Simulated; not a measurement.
Start from AlAs in the zinc blende structure (space group F-43m, No. 216).

```xyz
2
Lattice="0.0000 2.8390 2.8390 2.8390 0.0000 2.8390 2.8390 2.8390 0.0000" Properties=species:S:1:pos:R:3 pbc="T T T"
As     4.2585     4.2585     4.2585
Al     0.0000     0.0000     0.0000
```

The other end (x = 1) is InAs in the zinc blende structure (space group F-43m, No. 216): 28.50 Å³/atom, gap 0.08 eV.

All numbers come from an electronic-structure code, r2SCAN, PAW, cutoff 500 eV, no spin-orbit coupling.

In replaces a fraction x of Al; each row is one arrangement (x, atoms in the cell, starting space group or random), fully relaxed.

One change was made to it. Results:

The gap character (in this cell's own zone, which can be folded) is direct at Γ; the volume per atom goes up by 4.05 Å³ (22.88 Å³ → 26.93 Å³); the valence-band top at Γ (three highest levels, from the VBM) becomes 0.00, -0.05, -0.16 eV (base: 0.00, 0.00, 0.00 eV).

Q: Which of these changes matches the shifts?
(A) x(In) = 0.5, 8 atoms, Cm
(B) x(In) = 0.333, 6 atoms, Imm2
(C) x(In) = 0.75, 8 atoms, Pmm2

A: C, x(In) = 0.75, 8 atoms, Pmm2. For comparison, the valence-band top at Γ in the other runs: x(In) = 0.333, 6 atoms, Imm2 gives 0.00, -0.09, -0.14 eV; x(In) = 0.5, 8 atoms, Cm gives 0.00, -0.10, -0.16 eV.

Each cell is one ordered arrangement of few atoms, which overstates ordering effects compared with a random alloy. No phonon test of stability was made. A zero or small gap of InAs can be the functional's error rather than a property of the material. Labels are those of the standard path for the cell's own space group.
